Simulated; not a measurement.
Consider the following.

```
CELL_PARAMETERS angstrom
      0.00000     2.24689     2.24689
      2.24689     0.00000     2.24689
      2.24689     2.24689     0.00000
ATOMIC_POSITIONS crystal
  Al 0.00000 0.00000 0.00000
  N  0.25000 0.25000 0.25000
```

Method: PBE with spin-orbit coupling, rigid bands (plane waves, PAW). Condition of this run: hydrostatic pressure of -13.5 GPa (compression positive) (the target of the relaxation). How the cell was made: cell and atoms relaxed with PBEsol, then loaded as said.

Q: What conductivity effective mass do dilute electrons have at 300 K?

A: 0.39 mₑ.

Q: What conductivity effective mass do dilute holes have at 300 K?

A: 1.48 mₑ.

Q: And the band gap?

A: 3.27 eV at this level; semilocal functionals usually fall short of the measured gap.

Rigid bands, one relaxation time for all states, no polarons. Geometry: cell and atoms relaxed with PBEsol.

AlN under load (space group F-43m) is not the form stable at room temperature and pressure; it is a metastable, high-pressure, high- or low-temperature or hypothetical form.
